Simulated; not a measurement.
**Step by step: reaction energy**

Consider the reaction energy. Reaction: 6 B (Pm-3m) + Ca (fcc) → CaB6 (Pm-3m). Negative: the products are lower in energy.

CaB6 (Pm-3m), 56 atoms in the cell, a perfect crystal in a supercell of 8 formula units. Conventional cell: a = 4.1477 Å, b = 4.1477 Å, c = 4.1477 Å, α = 90.00°, β = 90.00°, γ = 90.00°.

B (Pm-3m), 6 atoms in the cell; a hypothetical crystal: the boron framework of CaB6 without its Ca, relaxed. It is not boron's stable form, so the reaction energy is not the formation energy of CaB6 from the elements. Conventional cell: a = b = c = 4.1578 Å, α = β = γ = 90.00°.

Setting: static, neutral cells (PAW) whose structures rest at the PBE level. The program runs with its default PAW set. Other levels take these structures. The lattices are those relaxed with PBE, so at other levels the solids can be strained, which adds to the spread. A dispersion term (D3(BJ), or D4 for r2SCAN) was computed beside these levels and is taken off wherever the name lacks it.

Total energies of the cells in eV, at zero smearing width. They compare only within one column; the weights balance every element.

| cell | atoms | weight | PBE | LDA |
|---|---|---|---|---|
| CaB6 (Pm-3m) | 56 | +1 | -22041.68596 | -21392.14926 |
| B (Pm-3m) | 6 | −8 | -932.46287 | -894.84978 |
| Ca (fcc) | 1 | −8 | -1816.86108 | -1772.58111 |

PBE: (-22041.68596) − 8 × (-932.46287) − 8 × (-1816.86108) = -47.094 eV; dividing by 8 gives -5.89 eV.

LDA: (-21392.14926) − 8 × (-894.84978) − 8 × (-1772.58111) = -52.702 eV; dividing by 8 gives -6.59 eV.

What follows from the PBE value: Per mole of the reaction as written, -5.887 eV × 96.485 = -568.0 kJ.
